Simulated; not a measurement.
Band-edge transport in semiconductors and insulators: K3Sb (Fm-3m) under several functionals (unnamed code without spin-orbit coupling). The PBE cell:

K3Sb is modelled in the cubic space group Fm-3m (No. 225), Pearson symbol cF16. Lattice parameters: a = 8.554 Å, b = 8.554 Å, c = 8.554 Å, α = 90.00°, β = 90.00°, γ = 90.00°. K1 on 4b has 6 Sb at 4.277 Å (octahedral). K2 on 8c has 4 Sb at 3.704 Å (tetrahedral). Sb on 4a has 8 K at 3.704 Å and 6 K at 4.277 Å. (Neighbours: up to the widest gap in distance over summed covalent radii, below 1.35, at either atom; cation-cation and far metal-metal contacts left out.)
(The calculation used a cell of 4 atoms; values per cell refer to that cell.)

```
Functional  cell relaxed with  volume (Å³/atom)  band gap  electron conductivity mass  hole conductivity mass  Seebeck coefficient, n-type 1e19 cm⁻³
----------  -----------------  ----------------  --------  --------------------------  ----------------------  -------------------------------------
PBE                       PBE             39.12   0.68 eV                    0.124 mₑ                  5.1 mₑ                               -77 μV/K
r2SCAN                 PBEsol             36.89       [?]                         [?]                     [?]                                    [?]
```

Q: Given the cheaper levels, estimate the r2SCAN row.

A: 
- r2SCAN, band gap: 1.43 eV
- r2SCAN, electron conductivity mass: 0.180 mₑ
- r2SCAN, hole conductivity mass: 4.3 mₑ
- r2SCAN, Seebeck coefficient, n-type 1e19 cm⁻³: -105 μV/K

For the band gap, PBE gives 0.68 eV and r2SCAN 1.43 eV: PBE lies 53 % below.

Masses are for dilute carriers at 300 K, harmonic means over directions unless an axis is named. Seebeck coefficients are for the stated density at 300 K, with one relaxation time for all states and whether or not that doping can be reached. Spin-orbit coupling is left out; without it the gap and masses of crystals with these elements can be far off.

Formula and space group known from diffraction (Crystallography Open Database), not checked to be the room-temperature form: K3Sb (Fm-3m).
